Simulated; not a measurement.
System: interstitial Cu in amorphous Hf10Si10O40 (a melt-quenched model of 60 atoms) (charge state +1). The step: Cu moves alone to another site; the atom moves 3.47 Å along (-0.01, 0.35, 0.12) of the unit cell; the moving atom starts with neighbours O at 1.89, O at 1.95 Å and ends with O at 2.01, O at 2.06, O at 2.20, O at 2.44 Å. A PBE band (plane-wave PAW, the Γ point alone, 60 host sites, 37 SCF runs with any check of the saddle's order, static, no finite-size correction) gives a forward barrier of 1.09 eV. The saddle point's order was not checked. The charge state is imposed; whether it is stable for some Fermi level was not computed. Sites that were not tried may lie lower.

Single points at the band's start and saddle point can refine it. Rough cost of one point, in units of the CPU time of the band's mean SCF (the band and the single points ran on different shared processors, so the ratios give only the order of magnitude):

| Level | Cost of one point |
|---|---|
| PBE, a 2×2×2 k-point mesh shifted by half a step | about 20 |
| r2SCAN at 500 eV, the Γ point alone | about 7 |

Q: Which of these move the barrier by more than 0.1 eV, and how far does each move it?

A: Not one does. PBE, a 2×2×2 k-point mesh shifted by half a step: 0.00 eV; r2SCAN at 500 eV, the Γ point alone: -0.05 eV. Each functional is compared with PBE at the same k-points.

The program is a first-principles code.
